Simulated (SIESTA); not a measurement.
Worked example: self-consistent single point of RbSr3 (I4/mmm, 4 atoms in the cell) in SIESTA.

Computed with GGA PBEsol with spin-orbit coupling, numerical atomic orbitals DZP, PseudoDojo PBEsol fully relativistic norm-conserving potentials (rewritten from UPF to PSML) (SIESTA).

```yaml
crystal:
  lattice:
    - [-3.09065, 3.09065, 6.37601]
    - [3.09065, -3.09065, 6.37601]
    - [3.09065, 3.09065, -6.37601]
  atoms:
    - { symbol: Rb, position: [0.00000, 0.00000, 0.00000] }
    - { symbol: Sr, position: [0.75000, 0.25000, 0.50000] }
    - { symbol: Sr, position: [0.25000, 0.75000, 0.50000] }
    - { symbol: Sr, position: [0.50000, 0.50000, 0.00000] }
```

Reference input (self-consistent single point, DFT, GGA PBEsol, numerical atomic orbitals DZP, PseudoDojo PBEsol standard norm-conserving potentials (rewritten from UPF to PSML)): XC.functional = GGA; XC.authors = PBEsol; potentials = PseudoDojo PBEsol standard; PAO.BasisSize = DZP; PAO.EnergyShift = 0.01 Ry; MeshCutoff = 300 Ry; kgrid.MonkhorstPack = 5 5 5; OccupationFunction = FD; ElectronicTemperature = 100 meV; MaxSCFIterations = 150; SCF.Mixer.Method = Pulay; SCF.Mixer.Weight = 0.2. This run's input differs from it in these lines:

```diff
@@ -1,2 +1,2 @@
-# files in the folder: Rb.psml Sr.psml (PseudoDojo PBEsol standard)
+# files in the folder: Rb.psml Sr.psml (PseudoDojo PBEsol fully relativistic)
 SystemName  RbSr3
@@ -36,2 +36,9 @@
 ElectronicTemperature        100.0 meV
+Spin                         spin-orbit
+%block DM.InitSpin
+  1 0.00 0.00 0.00
+  2 0.00 0.00 0.00
+  3 0.00 0.00 0.00
+  4 0.00 0.00 0.00
+%endblock DM.InitSpin
```

The program printed (abridged):

```
        iscf     Eharris(eV)        E_KS(eV)     FreeEng(eV)     dDmax    Ef(eV) dHmax(eV)
   scf:    1    -3518.745645    -3522.693778    -3522.792285  0.210396 -2.610854  2.337686
     spin moment: {S} , |S| = {    0.00000    0.00000   -0.00000 }     0.00000
   scf:    2    -3522.901687    -3522.795939    -3522.894582  0.018142 -2.637978  1.741263
     spin moment: {S} , |S| = {    0.00000    0.00000    0.00000 }     0.00000
   scf:    3    -3523.037366    -3522.919486    -3523.018443  0.047782 -2.715746  0.040463
     spin moment: {S} , |S| = {   -0.00000    0.00000    0.00000 }     0.00000
   scf:    4    -3522.920175    -3522.919607    -3523.018467  0.001821 -2.719643  0.027113
     spin moment: {S} , |S| = {    0.00000    0.00000    0.00000 }     0.00000
   scf:    5    -3522.919554    -3522.919641    -3523.018493  0.000336 -2.719396  0.017297
     spin moment: {S} , |S| = {    0.00000    0.00000    0.00000 }     0.00000
   scf:    6    -3522.919512    -3522.919652    -3523.018510  0.000587 -2.720154  0.000616
     spin moment: {S} , |S| = {    0.00000    0.00000    0.00000 }     0.00000
   scf:    7    -3522.919650    -3522.919653    -3523.018510  0.000041 -2.720264  0.000313
     spin moment: {S} , |S| = {    0.00000   -0.00000    0.00000 }     0.00000
SCF Convergence by DM+H criterion
max |DM_out - DM_in|         :     0.0000411782
max |H_out - H_in|      (eV) :     0.0003130887
SCF cycle converged after 7 iterations

Using DM_out to compute the final energy and forces

siesta: E_KS(eV) =            -3522.9197

siesta: E_KS - E_eggbox =     -3522.9197

siesta: Atomic forces (eV/Ang):
     1   -0.000000    0.000000   -0.000000
     2    0.000012   -0.000012    0.000000
     3   -0.000012    0.000012   -0.000000
     4    0.000000   -0.000000   -0.000000
   Tot    0.000000   -0.000000    0.000000
   Max    0.000012
   Res    0.000007    sqrt( Sum f_i^2 / 3N )
   Max    0.000012    constrained

Stress tensor Voigt[x,y,z,yz,xz,xy] (kbar):      -16.21      -16.21      -11.72        0.00        0.00        0.01
(Free)E + p*V (eV/cell)    -3520.7813
   [... lines left out ...]
siesta: FreeEng =     -3523.018510
siesta: Cell volume =        243.617394 Ang**3
siesta:          14.71317208         14.71333804  kBar
   [... lines left out ...]
     1    -0.204409    9.204409    0.000000    0.000000    0.000000    0.000000  Rb
     2     0.086699    9.913301    0.000000    0.000000   -0.000000    0.000000  Sr
     3     0.086699    9.913301    0.000000   -0.000000   -0.000000    0.000000  Sr
     4     0.031010    9.968990    0.000000    0.000000   -0.000000    0.000000  Sr
 Total    -0.000000                0.000000    0.000000   -0.000000    0.000000
```

The run converged in 7 iterations. Against the reference run the pressure moves little (1.49 to 1.47 GPa). The full log also holds: “initDM: WARNING: atom 2 has a closed-shell and cannot be polarized”. The full log also holds: “initDM: WARNING: atom 3 has a closed-shell and cannot be polarized”.

The starting cell comes from a database of computed structures (which also holds hypothetical and non-ambient phases and stackings), without a prior relaxation at this level. Values carry the incompleteness of an atom-centred basis.
